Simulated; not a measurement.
# Response to strain in CuI

Start from CuI in the zinc blende structure (space group F-43m, No. 216).

```yaml
crystal:
  lattice:
    - [0.00000, 3.01140, 3.01140]
    - [3.01140, 0.00000, 3.01140]
    - [3.01140, 3.01140, 0.00000]
  atoms:
    - { symbol: Cu, position: [0.00000, 0.00000, 0.00000] }
    - { symbol: I, position: [0.25000, 0.25000, 0.25000] }
```

Strains are applied to the cell and any free atomic positions relax.

Calculations: r2SCAN (PAW; 500 eV plane waves; no spin-orbit coupling).

Candidates:
(a) isotropic strain +0.50 %
(b) isotropic strain +1.50 %
(c) isotropic strain +3.00 %
(d) isotropic strain +2.50 %
(e) isotropic strain +2.00 %

Notes on the quantities. energy relative to the base: free energy F.

### Question
Order them by energy relative to the base, lowest first.

### Answer
(a) isotropic strain +0.50 % (+0.8 meV/atom), (b) isotropic strain +1.50 % (+7.1 meV/atom), (e) isotropic strain +2.00 % (+12 meV/atom), (d) isotropic strain +2.50 % (+19 meV/atom), (c) isotropic strain +3.00 % (+27 meV/atom)

Stability against distortions was not tested. The final runs are not spin-polarised.
